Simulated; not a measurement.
Defect: Se vacancy in zinc-blende ZnSe, charge state +2. The step: one Se atom jumps into the vacancy from a nearby Se site; the atom moves 4.12 Å along (0.00, -0.51, -0.51) of the unit cell; the moving atom starts with neighbours Zn at 2.40, 2 Zn at 2.49, Zn at 2.51 Å and ends with Zn at 2.40, 2 Zn at 2.49, Zn at 2.51 Å. DFT values are from the program (plane-wave PAW, 420 eV unless said) in a cell of 64 host sites, spin-restricted, static, with no finite-size correction. The charge state is imposed; whether it is stable for some Fermi level was not computed. Forms of the defect that were not tried may lie lower. For the PBE band: the saddle point's order was not checked, and it lies on a symmetry element of the cell, where a band can be held.

```json
[
 {"Level": "CHGNet universal potential (has no charge state), its own band", "Forward barrier (eV)": "0.98", "Cost of the band or of the saddle's single point": "-"},
 {"Level": "PBE, one k-point at (0.250, 0.250, 0.250), band relaxed", "Forward barrier (eV)": "1.50", "Cost of the band or of the saddle's single point": "very roughly 80 core-minutes"},
 {"Level": "PBE, a 2×2×2 k-point mesh shifted by half a step, same geometries", "Forward barrier (eV)": "1.54", "Cost of the band or of the saddle's single point": "about 7 core-minutes (a rough figure)"},
 {"Level": "r2SCAN at 500 eV, one k-point at (0.250, 0.250, 0.250), same geometries", "Forward barrier (eV)": "[?]", "Cost of the band or of the saddle's single point": "around 4 core-minutes (rough)"}
]
```

Problem. Fill in the missing entries.

Solution. 
- r2SCAN at 500 eV, one k-point at (0.250, 0.250, 0.250), same geometries, Forward barrier (eV): 1.69

The program is a quantum-chemistry and plane-wave code.
